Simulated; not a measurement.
The reference is ZrSiO₄ (space group I4_1/amd, No. 141).

```
CELL_PARAMETERS angstrom
     -3.30815     3.30815     2.98834
      3.30815    -3.30815     2.98834
      3.30815     3.30815    -2.98834
ATOMIC_POSITIONS crystal
  O  0.13461 0.31897 0.81564
  O  0.61539 0.93103 0.68436
  O  0.24667 0.93103 0.31564
  O  0.50333 0.31897 0.18436
  O  0.68103 0.86539 0.18436
  O  0.06897 0.75333 0.68436
  O  0.06897 0.38461 0.31564
  O  0.68103 0.49667 0.81564
  Si 0.50000 0.50000 0.00000
  Si 0.25000 0.75000 0.50000
  Zr 0.75000 0.25000 0.50000
  Zr 0.00000 0.00000 0.00000
```

Cartesian axes are those of the cell as printed.

All numbers come from DFT with PBEsol, PAW potentials and a 420 eV plane-wave cutoff, no spin-orbit coupling.

Base values:

The pressure is 0.00 GPa and the shortest interatomic distance is 1.630 Å.

Modification: biaxial strain −0.37 %, plane normal [001], relaxed out of plane (Cartesian); in-plane vectors clamped, the third vector and the atoms free.

**Question.** How does this affect the energy relative to the base, out-of-plane strain, pressure and shortest interatomic distance?

**Answer.** The energy grows by 0.3 meV/atom; the out-of-plane strain is +0.24 %; the pressure (mean of the normal stresses, compression positive) goes from zero to 0.94 GPa; the shortest interatomic distance hardly moves (1.630 Å against 1.629 Å).

Stability against distortions was not tested.
